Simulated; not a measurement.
Adsorption energy and surface dipole of H on the 1x1 (100) surface of rock-salt NbC (cut with top plane C + Nb), one in a 2x2 cell, started at the site 'bridge C-Nb (span 2.2 Å)', worked from the runs' numbers; total energies count from the potentials' own zero.

Method: PBE (plane waves to 420 eV, PAW).

Model: 33-atom slab, 6.8 Å thick at the start under the adsorbate (thin: gaps and levels are the slab's own), 5x5x1 mesh, Fermi-Dirac 0.1 eV, dipole correction, 16 atoms held, the rest relaxed; held to the start's symmetry, so lower structures may exist; no spin, no spin-orbit, no U, no dispersion correction. At the end it is bonded to Nb. In PBE this state lies 0.05 eV over the lowest of the starts that converged ('top C').

```tsv
quantity	value
slab with the adsorbate	-76877.453 eV
clean slab, same cell and mesh	-76861.930 eV
reference, ½ H2(g)	-15.872 eV
area of the cell	40.23 Å²
change of the step from the bottom to the top vacuum level	1.106 eV
```

Q: What is the adsorption energy against this reference?

A: E(slab + adsorbate) − E(slab) − E(reference) = 0.35 eV, so in this state the adsorbate is less stable than in the reference, at a coverage of 2.49 a nm².

Q: What dipole does adsorption add to the slab along the outward normal (Helmholtz relation, ε₀ = 0.005526 e/(V·Å))?

A: p = −ε₀·A·ΔV = -0.246 e·Å = -1.18 D; its negative end points to the vacuum, which raises the vacuum level.
